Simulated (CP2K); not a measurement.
CP2K run on MoW₃Se₄S₄ (P3m1, 12 atoms in the cell: a stack of four layers with vacuum along c): self-consistent single point.

Level of theory: LDA (Pade form), GPW, DZVP-MOLOPT-SR-GTH basis, GTH-PADE potentials (GTH_POTENTIALS) in CP2K.

The change in words: lattice scaled by 0.97. Reference geometry:
```yaml
crystal:
  lattice:
    - [3.25709, 0.00000, 0.00000]
    - [-1.62854, 2.82072, 0.00000]
    - [0.00000, 0.00000, 36.94140]
  atoms:
    - { symbol: Mo, position: [0.00000, 0.00000, 0.09391] }
    - { symbol: W, position: [0.00000, 0.00000, 0.46972] }
    - { symbol: W, position: [0.33333, 0.66667, 0.28176] }
    - { symbol: W, position: [0.33333, 0.66667, 0.65757] }
    - { symbol: Se, position: [0.00000, 0.00000, 0.32797] }
    - { symbol: Se, position: [0.33333, 0.66667, 0.42347] }
    - { symbol: Se, position: [0.33333, 0.66667, 0.51591] }
    - { symbol: Se, position: [0.00000, 0.00000, 0.23551] }
    - { symbol: S, position: [0.00000, 0.00000, 0.69952] }
    - { symbol: S, position: [0.33333, 0.66667, 0.05216] }
    - { symbol: S, position: [0.33333, 0.66667, 0.13566] }
    - { symbol: S, position: [0.00000, 0.00000, 0.61559] }
```

Reference input (self-consistent single point, DFT LDA (Pade form), GPW, DZVP-MOLOPT-SR-GTH basis, GTH-PADE potentials (GTH_POTENTIALS)): CUTOFF = 500 Ry; REL_CUTOFF = 40 Ry; KPOINTS/SCHEME = MONKHORST-PACK 5 5 1; XC_FUNCTIONAL = PADE; Mo/BASIS_SET = DZVP-MOLOPT-SR-GTH; Mo/POTENTIAL = GTH-PADE-q14; W/BASIS_SET = DZVP-MOLOPT-SR-GTH; W/POTENTIAL = GTH-PADE-q14; Se/BASIS_SET = DZVP-MOLOPT-SR-GTH; Se/POTENTIAL = GTH-PADE-q6; S/BASIS_SET = DZVP-MOLOPT-SR-GTH; S/POTENTIAL = GTH-PADE-q6. This run's input differs from it in these lines:

```diff
@@ -59,5 +59,5 @@
     &CELL
-      A 3.25709000 0.00000000 0.00000000
-      B -1.62854500 2.82072300 0.00000000
-      C 0.00000000 0.00000000 36.94140000
+      A 3.15937700 0.00000000 0.00000000
+      B -1.57968900 2.73610100 0.00000000
+      C 0.00000000 0.00000000 35.83315800
       PERIODIC XYZ
@@ -65,14 +65,14 @@
     &COORD
-      Mo       0.00000000     0.00000000     3.46916687
-      W        0.00000000     0.00000000    17.35211441
-      W       -0.00000163     1.88048294    10.40860886
-      W       -0.00000163     1.88048294    24.29155640
-      Se       0.00000000     0.00000000    12.11567096
-      Se      -0.00000163     1.88048294    15.64357466
-      Se      -0.00000163     1.88048294    19.05843767
-      Se       0.00000000     0.00000000     8.70006911
-      S        0.00000000     0.00000000    25.84124813
-      S       -0.00000163     1.88048294     1.92686342
-      S       -0.00000163     1.88048294     5.01147032
-      S        0.00000000     0.00000000    22.74075643
+      Mo       0.00000000     0.00000000     3.36509187
+      W        0.00000000     0.00000000    16.83155098
+      W       -0.00000191     1.82406825    10.09635060
+      W       -0.00000191     1.82406825    23.56280971
+      Se       0.00000000     0.00000000    11.75220083
+      Se      -0.00000191     1.82406825    15.17426742
+      Se      -0.00000191     1.82406825    18.48668454
+      Se       0.00000000     0.00000000     8.43906704
+      S        0.00000000     0.00000000    25.06601068
+      S       -0.00000191     1.82406825     1.86905752
+      S       -0.00000191     1.82406825     4.86112621
+      S        0.00000000     0.00000000    22.05853373
     &END COORD
```

Output (repeated stretches shortened):

```
 SCF WAVEFUNCTION OPTIMIZATION

  Step     Update method      Time    Convergence         Total energy    Change
     1 NoMix/Diag. 0.20E+00      -     2.10519394      -354.4292688960 -3.54E+02
     2 Broy./Diag. 0.20E+00      -     0.09214777      -353.4922838885  9.37E-01
     3 Broy./Diag. 0.20E+00      -     0.16394007      -352.7501848912  7.42E-01
     4 Broy./Diag. 0.20E+00      -     0.06573764      -351.8278791176  9.22E-01
     5 Broy./Diag. 0.20E+00      -     0.02534002      -352.3261264653 -4.98E-01
     6 Broy./Diag. 0.20E+00      -     0.00701779      -352.1915665605  1.35E-01
   [... 24 lines left out ...]
    31 Broy./Diag. 0.20E+00      -     0.00000028      -352.2537810395  3.12E-06
    32 Broy./Diag. 0.20E+00      -     0.00000020      -352.2537829480 -1.91E-06
    33 Broy./Diag. 0.20E+00      -     0.00000019      -352.2537844960 -1.55E-06
    34 Broy./Diag. 0.20E+00      -     0.00000006      -352.2537838354  6.61E-07
  *** SCF run converged in    34 steps ***

  Overlap energy of the core charge distribution:               0.00000008629303
  Self energy of the core charge distribution:               -612.12113514332236
  Core Hamiltonian energy:                                    137.90010292297725
  Hartree energy:                                             170.40372524428642
  Exchange-correlation energy:                                -48.43647694563909

  Total energy:                                              -352.25378383540482

 ENERGY| Total FORCE_EVAL ( QS ) energy [hartree]           -352.253782897042242

 FORCES| Atomic forces [hartree/bohr]
 FORCES|   Atom     x               y               z               |f|
 FORCES|      1 -7.15301043E-07  4.51252761E-07  1.32282954E-03   1.32282981E-03
   [... lines left out ...]

 STRESS| Analytical stress tensor [bar]
 STRESS|                        x                   y                   z
 STRESS|      x        9.17724367260E+03  -2.41817624238E-02  -1.08903338421E-03
 STRESS|      y       -2.41817624238E-02   9.17697700683E+03   4.30397981900E-03
 STRESS|      z       -1.08903338421E-03   4.30397981900E-03   4.24507969832E+04
 STRESS| 1/3 Trace                                             2.02683392209E+04
```

The run converged in 34 iterations. Against the reference run the free energy drops by 42.1 meV/atom, the pressure goes from -6.71 to 2.03 GPa, the largest force goes from 0.771 to 1.222 eV/Å and the gap on the mesh goes from 0.835 to 1.027 eV. The pressure is averaged over the whole cell, vacuum included, so it isn't that of a bulk crystal. The 5 × 5 × 1 mesh misses the K point, where band edges of such layers often lie, so both gaps are upper bounds and their change is uncertain.

The starting cell comes from a database of computed structures (which also holds hypothetical and non-ambient phases and stackings), without a prior relaxation at this level. For this run, on top of that: lattice scaled by 0.97. Spin-orbit coupling is off. Values carry the incompleteness of an atom-centred basis. Forces in this geometry exceed 1 eV/Å.

Cost on one core of a shared machine: roughly 5 min.
